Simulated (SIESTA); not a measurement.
A relaxation of the atoms of rock-salt KF (Fm-3m, lowered to I4mm at the start by moving one atom; 2 atoms in the cell, cell held fixed) with SIESTA.

Method: GGA PBE, numerical atomic orbitals TZP, PseudoDojo PBE standard norm-conserving potentials (rewritten from UPF to PSML) (SIESTA).

The change in words: one atom moved by 0.15 angstrom; MD.TypeOfRun: default → FIRE; MD.Steps: default → 40; MD.MaxForceTol: default → 0.002 eV/Ang. Reference geometry:
```
CELL_PARAMETERS angstrom
      0.00000     2.68838     2.68838
      2.68838     0.00000     2.68838
      2.68838     2.68838     0.00000
ATOMIC_POSITIONS crystal
  K  0.00000 0.00000 0.00000
  F  0.50000 0.50000 0.50000
```

Reference input (self-consistent single point, DFT, GGA PBE, numerical atomic orbitals TZP, PseudoDojo PBE standard norm-conserving potentials (rewritten from UPF to PSML)): XC.functional = GGA; XC.authors = PBE; potentials = PseudoDojo PBE standard; PAO.BasisSize = TZP; PAO.EnergyShift = 0.01 Ry; MeshCutoff = 300 Ry; kgrid.MonkhorstPack = 8 8 8; OccupationFunction = FD; ElectronicTemperature = 50 meV; MaxSCFIterations = 150; SCF.Mixer.Method = Broyden; SCF.Mixer.Weight = 0.2. This run's input differs from it in these lines:

```diff
@@ -18,3 +18,3 @@
 %block AtomicCoordinatesAndAtomicSpecies
-     0.000000000    0.000000000    0.000000000  1
+     0.000000000    0.000000000    0.150000572  1
      2.688375000    2.688375000    2.688375000  2
@@ -41,2 +41,5 @@
 Diag.ParallelOverK           true
+MD.TypeOfRun                 FIRE
+MD.Steps                     40
+MD.MaxForceTol               0.002 eV/Ang
 WriteForces                  true
```

The program printed (abridged):

```
        iscf     Eharris(eV)        E_KS(eV)     FreeEng(eV)     dDmax    Ef(eV) dHmax(eV)
   scf:    1    -1488.222716    -1489.244037    -1489.244037  2.425423 -6.440783  7.708855
   scf:    2    -1490.543742    -1489.963228    -1489.963228  0.190979 -7.036352  3.896918
   scf:    3    -1490.310946    -1490.229794    -1490.229794  0.233080 -5.910691  0.670881
   scf:    4    -1490.227563    -1490.236487    -1490.236487  0.236935 -4.328687  0.722481
   scf:    5    -1490.242076    -1490.239418    -1490.239418  0.019874 -4.467668  0.583445
   [... 10 lines left out ...]
   scf:   16    -1490.244753    -1490.244753    -1490.244753  0.000018 -4.447290  0.000131
   scf:   17    -1490.244753    -1490.244753    -1490.244753  0.000015 -4.447288  0.000105
   scf:   18    -1490.244753    -1490.244753    -1490.244753  0.000012 -4.447287  0.000084
   scf:   19    -1490.244753    -1490.244753    -1490.244753  0.000010 -4.447285  0.000067
SCF Convergence by DM+H criterion
max |DM_out - DM_in|         :     0.0000098794
max |H_out - H_in|      (eV) :     0.0000667914
SCF cycle converged after 19 iterations

Using DM_out to compute the final energy and forces

siesta: E_KS(eV) =            -1490.2448

siesta: E_KS - E_eggbox =     -1490.2448

siesta: Atomic forces (eV/Ang):
     1    0.000008    0.000008   -0.296137
     2   -0.000004   -0.000004    0.295350
   Tot    0.000004    0.000004   -0.000787
   Max    0.296137
   Res    0.170748    sqrt( Sum f_i^2 / 3N )
   Max    0.296137    constrained

Stress tensor Voigt[x,y,z,yz,xz,xy] (kbar):       10.50       10.50       -2.88       -0.03       -0.03       -0.03
(Free)E + p*V (eV/cell)    -1490.3912
Target enthalpy (eV/cell)    -1490.2448
FIRE: No of elements:      6

   [... lines left out ...]
outcell: Cell volume (Ang**3)        :     38.8597
        iscf     Eharris(eV)        E_KS(eV)     FreeEng(eV)     dDmax    Ef(eV) dHmax(eV)
siesta: FreeEng =     -1490.265940
   [... lines left out ...]
siesta:     0.006526   -0.000019   -0.000019
siesta:    -0.000019    0.006526   -0.000019
siesta:    -0.000019   -0.000019    0.006526

siesta: Cell volume =         38.859709 Ang**3

siesta: Pressure (static):
siesta:                Solid            Molecule  Units
siesta:          -0.00007108         -0.00007066  Ry/Bohr**3
siesta:          -0.00652616         -0.00648754  eV/Ang**3
siesta:         -10.45606697        -10.39419226  kBar
```

The run converged. 

Summary of the result:
* **Free energy E − TS**: -1490.2659 eV
* **Top of the valence band (on the code's own zero)**: -8.55 eV
* **Gap on the k-point mesh**: 5.45 eV
* **Pressure**: -1.05 GPa
* **Largest force (vector length)**: 0.002 eV/Å
* **Relaxation steps**: 17

The starting cell has typed, rounded lattice constants, without a prior relaxation at this level. Its lattice was rescaled by up to half a per cent. For this run, on top of that: one atom moved by 0.15 angstrom. Values carry the incompleteness of an atom-centred basis. The basis of the alkali or alkaline-earth atoms may lack their empty d shell, which can raise the gap.

Cost on one core of a shared machine: roughly 3 min.
